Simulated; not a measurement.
System: KMgH₃ (Pm-3m, No. 221, 5 atoms in the cell; start mp-23737). Method: G0W0@PBEsol (unnamed code hard PAW, contour deformation, complete-basis limit).

Numerical settings: largest k mesh 8×8×8 (not extrapolated in the mesh).

Cell (relaxed with PBEsol):

```cif
data_H3KMg
_chemical_formula_sum 'K1 Mg1 H3'
_space_group_name_H-M_alt 'P 1'
_space_group_IT_number 1
_cell_length_a 3.97643
_cell_length_b 3.97643
_cell_length_c 3.97643
_cell_angle_alpha 90.000
_cell_angle_beta 90.000
_cell_angle_gamma 90.000
loop_
_space_group_symop_operation_xyz
  'x, y, z'
loop_
_atom_site_label
_atom_site_type_symbol
_atom_site_fract_x
_atom_site_fract_y
_atom_site_fract_z
_atom_site_occupancy
K1 K 0.00000 0.00000 0.00000 1
Mg1 Mg 0.50000 0.50000 0.50000 1
H1 H 0.50000 0.00000 0.50000 1
H2 H 0.00000 0.50000 0.50000 1
H3 H 0.50000 0.50000 0.00000 1
```

Question: Predict the band gap.

Answer: 
- band gap = 4.70 eV (indirect)

Note: the gap holds a correction of +0.24 eV to the complete basis.

A start named mp-… is a Materials Project structure, which need not be a measured phase.
